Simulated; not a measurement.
The starting structures come from a database of crystals and need not be the phases stable at ambient conditions.

 Where the default PAW files enter, the runs use the earlier of the program's two default sets.

Input:

```xyz
20
Lattice="5.1539 0.0000 0.0000 2.5766 4.8944 0.0000 -0.0028 -2.7150 8.5046" Properties=species:S:1:pos:R:3 pbc="T T T"
Li     5.1492     3.9134     1.2499
Li     2.5688     2.5543     5.5006
Li     5.1556     0.7953     3.3832
Li     2.5818    -0.5672     7.6299
Nb     5.1535     0.1540     0.0495
Nb     2.5740    -1.2025     4.3014
Nb     2.5754     1.9228     2.1744
Nb     5.1517     0.5643     6.4273
O      1.8960     0.1067     3.1011
O      1.6745     0.9393     0.4903
O      4.1591     0.5820     1.6116
O      6.0560     2.7082     2.6166
O      3.5704     2.3501     3.7372
O      4.4732    -1.2527     7.3522
O      3.2559     3.2315     0.9746
O      4.2493    -0.4195     4.7433
O      1.5813    -0.7756     5.8643
O      3.4776     1.3488     6.8695
O      6.1461     0.9930     7.9895
O      5.8293     1.8727     5.2253
```

Space group of this cell: P1. The cell is taken as given; by r2SCAN its mean pressure is -5.4 GPa.

Calculation: r2SCAN (plane waves, PAW).

The current runs along the normal of the first two printed vectors; no spin-orbit coupling. Scaled by the factor s: the length along the current (ions clamped). The meshes follow the cell: 8×8×4 and 8×6 across at s = 0.97, 8×8×4 and 8×6 across at s = 1.00, 8×6×4 and 8×6 across at s = 1.03.

```csv
s,mean pressure (GPa),band gap (eV)
0.97,1.4,3.98
1.00,-5.4,3.84
1.03,-11.1,?
```

**Question.** Take the slope of the band gap against ln s from the two given rows, extrapolate to s = 1.03, and say what the run there gives.

**Answer.** Slope = (3.98 − 3.84) / ln 0.97 = -4.60 eV. The line gives 3.84 + (-4.60) × ln 1.03 = 3.70 eV. The run gives 3.68 eV, close to the line. The remaining 0.02 eV can't be read as curvature: the gaps are taken on the k-mesh, which changes at s = 1.03, and are rounded.
